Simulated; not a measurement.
Input for Rh-slab alone, frozen as in the stack:

Input:
```yaml
crystal:
  lattice:
    - [5.220330284, -0.000000028, 0.0]
    - [-2.610165117, 4.520938656, 0.0]
    - [0.0, 0.0, 34.846]
  atoms:
    - { symbol: Rh, position: [0.154575213, 0.334320152, 0.548257604] }
    - { symbol: Rh, position: [0.179744939, 0.845424787, 0.548257604] }
    - { symbol: Rh, position: [0.666666667, 0.333333333, 0.54490706] }
    - { symbol: Rh, position: [0.665679848, 0.820255061, 0.548257604] }
    - { symbol: Rh, position: [0.333333333, 0.666666667, 0.612863495] }
    - { symbol: Rh, position: [0.333750067, 0.171634901, 0.613088877] }
    - { symbol: Rh, position: [0.837884833, 0.666249933, 0.613088877] }
    - { symbol: Rh, position: [0.828365099, 0.162115167, 0.613088877] }
    - { symbol: Rh, position: [0.5, 0.5, 0.676451295] }
    - { symbol: Rh, position: [0.5, 0.0, 0.676451295] }
    - { symbol: Rh, position: [1.0, 0.5, 0.676451295] }
    - { symbol: Rh, position: [1.0, 0.0, 0.676229785] }
    - { symbol: Rh, position: [0.166666667, 0.333333333, 0.73944027] }
    - { symbol: Rh, position: [0.166666666, 0.833333333, 0.73944027] }
    - { symbol: Rh, position: [0.666666667, 0.333333333, 0.739706127] }
    - { symbol: Rh, position: [0.666666667, 0.833333334, 0.73944027] }
  symmetry: { detect: true }
basis:
  ecutwfc: 420
  ecutrho_ratio: 4
  xc_grid: 2
kpoints:
  mp_grid: { grid: [7, 7, 1] }
hamiltonian:
  xc: pbe
  dispersion: d3bj
  pseudopotentials: { kind: paw }
scf:
  n_extra_bands: 38
  occupations: { method: fermi_dirac, width: 0.05 }
output:
  forces: true
  eigenvalues: true
efield:
  axis: 3
  dipole_correction: true
```

All values below come from PBE+D3(BJ) (plane waves to 420 eV, PAW). Scalar-relativistic, without spin–orbit coupling. Its k-point mesh 7×7×1, Fermi–Dirac width 0.05 eV. A dipole correction is on.

Question: Write the closing report of this run, without the band table and long remarks, to eight decimals at most.

Answer: 
```
SCF converged after 9 iterations
Free energy (F): -102447.219047 eV
Harris-Foulkes:  -102447.219047 eV  (|F-HF|=1.32e-7)
Internal energy: -102446.986890 eV  (E = F + TS)
E sigma→0 (E₀):  -102447.102969 eV
Entropy (-TS):   -0.232158 eV (-14.510 meV/atom)
Fermi energy:    2.165986 eV
Dipole field:    D = 0.001245 V/Å  (p = 0.005658 e·Å, saw-weighted, corrected)
Work function:   Φ+ = 5.2216 eV   Φ− = 5.2650 eV
Levels:          The Fermi level and band energies are counted from a zero that moves with the ramp; work functions are not
--- Per-component energies (eV) ---
  E_band       = -6839.729470
  E_kinetic    = 9185.180889
  E_local      = -950187.469059  (includes V_loc(G=0)·N_el)
  E_nonlocal   = 5685.178663
  E_hartree    = 468638.787429
  E_xc         = -3549.463461
  E_vxc        = -4455.554122  (∫ρ·V_xc dr)
  E_paw        = -57395.354214  (= ΣΔE_a)
  E_vpaw       = -4344.624347  (= ΣTr[D̂ρ^β])
  E_aug_tail   = 0.013798  (compensation charges beyond the density's cutoff)
  E_efield     = 0.000004  (sawtooth field / dipole correction)
  E_vefield    = -0.021020  (∫n·V_field dr)
  E_ewald      = 425184.204563
  E_disp       = -8.065502  (pairwise vdW)
  E_smearing   = -0.232158  (= −TS)
  E_closure    = 0.000000  (closes the sum)
  Σ components = -102447.219047   (vs F -102447.219047, Δ=0.00e0)
--- Forces (eV/Å), atoms counted from 1 ---
  atom   1  Rh     0.56404955    -0.07709161     0.36307271
  atom   2  Rh    -0.34878806    -0.44993544     0.36307271
  atom   3  Rh     0.00000000    0.00000000     0.83780874
  atom   4  Rh    -0.21526149     0.52702704     0.36307271
  atom   5  Rh    0.00000000    0.00000000    -0.17701356
  atom   6  Rh     0.14510402    -0.28246798    -0.40329828
  atom   7  Rh    -0.31717646     0.01557023    -0.40329828
  atom   8  Rh     0.17207244     0.26689776    -0.40329828
  atom   9  Rh     0.03398017     0.03279131    -0.25400216
  atom  10  Rh    -0.04538820     0.01303203    -0.25400216
  atom  11  Rh     0.01140803    -0.04582335    -0.25400216
  atom  12  Rh    0.00000000     0.00000000    -0.18339394
  atom  13  Rh    -0.00089942    -0.02923571     0.11742481
  atom  14  Rh    -0.02486915     0.01539677     0.11742481
  atom  15  Rh     0.00000000     0.00000000     0.05298644
  atom  16  Rh     0.02576857     0.01383893     0.11742481
  max |Σ_I F_I| component: 2.11e-5 eV/Å
```

Cost: around 90 core-seconds (rough).
